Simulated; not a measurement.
**Formation energies hydrides: r2SCAN from PBE**

Each is the energy of the compound less that of its elements in their usual solids (graphite, black P, α-B, solid Br, I and Hg) or diatomic gases, per atom. Values in eV/atom. Rows that turn metallic or change their spin order or moment between the two levels are left out.

Computed with an electronic-structure code (plane waves, PAW), the program's default PAW set, cutoff 420 eV, 500 eV for r2SCAN. The structures are at rest with PBE; other levels are single points on them. Neutral cells; Fermi-Dirac smearing of at most 0.10 eV in the solids, energies taken to zero width. The lattices are those relaxed with PBE, so at other levels the solids can be strained, which adds to the spread. A dispersion term (D3(BJ), or D4 for r2SCAN) was computed beside these levels and is taken off wherever the name lacks it. Nuclei at rest; no vibrational terms. Spin-orbit coupling is left out. † marks rows with a model cell or a structure that isn't matched here to a measured phase.
- A relaxation starts from a structure prepared with the learned potential CHGNet (row 4).
- A relaxation runs on a coarser mesh than the energies (row 2; row 4; row 8).

```csv
system,spin state with PBE,PBE,r2SCAN
1. Mg2CuH3 (R3m) †,solids without spin,-0.01,-0.04
2. RbZnH3 (P4/mbm) †,solids without spin,-0.02,-0.10
3. NaH (rock salt),solids without spin,-0.20,[?]
4. NaZnH3 (Pnma) †,solids without spin,-0.01,-0.08
5. Cs2AgBiH6 (Fm-3m) †,solids without spin,0.13,0.08
6. LiH (rock salt),solids without spin,-0.42,-0.47
7. LaBeH8 (Fm-3m) †,solids without spin,0.15,0.15
8. CsZnH3 (P4/mbm) †,solids without spin,-0.01,-0.08
```

### Question
What does a linear fit of the r2SCAN value to the PBE value predict for the withheld row, and how well does it hold?

### Answer
With x = the PBE value and y = the r2SCAN value, the seven complete rows give Σx = -0.19, Σy = -0.54, Σx² = 0.2165, Σxy = 0.2343. The slope is b = (nΣxy − ΣxΣy)/(nΣx² − (Σx)²) = 1.039 and the intercept a = (Σy − bΣx)/n = -0.049 eV/atom. The fitted rows themselves scatter about the line by 0.02 eV/atom (root mean square; median size 0.02), most for row 7 (0.04). For row 3, x = -0.20 gives y = -0.049 + (1.039) × (-0.20) = -0.26 eV/atom. The run itself gives -0.29 eV/atom, so the line misses by 0.03 eV/atom.

The program is a first-principles code.
